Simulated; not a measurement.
Take V$_{2}$O$_{5}$ (space group Pmmn, No. 59; layered, stacked along the Cartesian z axis) as the base.

```yaml
crystal:
  lattice:
    - [3.53722, 0.00000, 0.00000]
    - [0.00000, 11.51452, 0.00000]
    - [0.00000, 0.00000, 4.36514]
  atoms:
    - { symbol: V, position: [0.00000, 0.14857, 0.88759] }
    - { symbol: V, position: [0.00000, 0.85143, 0.88759] }
    - { symbol: V, position: [0.50000, 0.35143, 0.11241] }
    - { symbol: V, position: [0.50000, 0.64857, 0.11241] }
    - { symbol: O, position: [0.00000, 0.00000, 0.99347] }
    - { symbol: O, position: [0.50000, 0.50000, 0.00653] }
    - { symbol: O, position: [0.00000, 0.14629, 0.52609] }
    - { symbol: O, position: [0.00000, 0.85371, 0.52609] }
    - { symbol: O, position: [0.50000, 0.35371, 0.47391] }
    - { symbol: O, position: [0.50000, 0.64629, 0.47391] }
    - { symbol: O, position: [0.50000, 0.18156, 0.99380] }
    - { symbol: O, position: [0.50000, 0.81844, 0.99380] }
    - { symbol: O, position: [0.00000, 0.31844, 0.00620] }
    - { symbol: O, position: [0.00000, 0.68156, 0.00620] }
```

Cartesian axes are those of the cell as printed.

Computed with PBEsol, without spin-orbit coupling.

Before the change:

* **Band gap**: 1.82 eV
* **Shortest interatomic distance**: 1.578 Å
* **Gap character**: indirect, Z–U (0.86 of the way) → Γ

It is then changed as follows: compressive biaxial strain of 3.76 % in the plane normal to [001], as in epitaxy on a mismatched substrate; the out-of-plane cell vector and the atoms relax.

Question: What happens to the band gap?

Answer: The band gap grows by 0.19 eV (1.82 eV → 2.01 eV).

Question: Estimate the effect on the in-plane stress.

Answer: The mean in-plane stress (compression positive) amounts to +9.4 GPa.

Question: How does this affect the shortest interatomic distance?

Answer: The shortest interatomic distance decreases by 0.002 Å (1.578 Å → 1.576 Å).

Question: Predict the new gap character.

Answer: The gap character goes from indirect, Z–U (0.86 of the way) → Γ to indirect, Z–U (62 % along) → Γ.

No phonon test of stability was made. The final runs are not spin-polarised, which suits V$^{5+}$ with its empty d shell. No dispersion term is included in the PBEsol runs.
